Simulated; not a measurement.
Start of a relaxation of (Ga,In)P alloy cell GaInP2 (wurtzite start), prepared with a machine-learned potential:

```xyz
16
Lattice="8.0457 -0.0012 0.0000 -0.0011 6.9647 0.0000 0.0000 0.0000 6.6064" Properties=species:S:1:pos:R:3 pbc="T T T"
In     0.0815     2.3412     0.0082
Ga     3.9388     2.3075     0.0060
Ga     2.0130     5.8437     0.0313
In     6.0340     5.7603    -0.0125
Ga     2.0088     1.1204     3.3345
In     6.0335     1.2026     3.2907
In     3.9402     4.6228     3.3114
Ga     0.0829     4.6566     3.3092
P      0.1228     2.3787     2.5546
P      3.8909     2.2471     2.3990
P      1.9196     5.8862     2.4163
P      6.1161     5.7292     2.5331
P      2.1021     1.0778     5.7195
P      5.9513     1.2337     5.8363
P      3.8989     4.5854     5.8578
P      0.1309     4.7170     5.7022
```

The numbers are results of PBE (plane waves to 420 eV, PAW), not measurements. Spin–orbit coupling is left out. Its k-point mesh 3×4×4, Fermi–Dirac width 0.01 eV.

Held fixed: nothing of the cell; free forces relaxed under 0.03 eV/Å.

Task: What does it relax into, and how much energy is released?

Result: The energy falls by 0.056 eV, and the end has space group P2_1, which the start had and the run cannot lower.

```xyz
16
Lattice="8.1094 0.0022 0.0000 0.0019 6.9814 0.0000 0.0000 0.0000 6.6346" Properties=species:S:1:pos:R:3 pbc="T T T"
In     0.0771     2.3579     0.0058
Ga     3.9749     2.3013     0.0032
Ga     2.0315     5.8394    -0.0062
In     6.0700     5.8032     0.0097
Ga     2.0251     1.1431     3.3111
In     6.0960     1.1815     3.3270
In     3.9795     4.6246     3.3231
Ga     0.0817     4.6811     3.3205
P      0.1258     2.4046     2.5830
P      3.9418     2.2306     2.4008
P      1.9324     5.9030     2.4119
P      6.1818     5.7157     2.5703
P      2.1242     1.0795     5.7292
P      5.9842     1.2690     5.8877
P      3.9308     4.5778     5.9003
P      0.1149     4.7519     5.7181
```
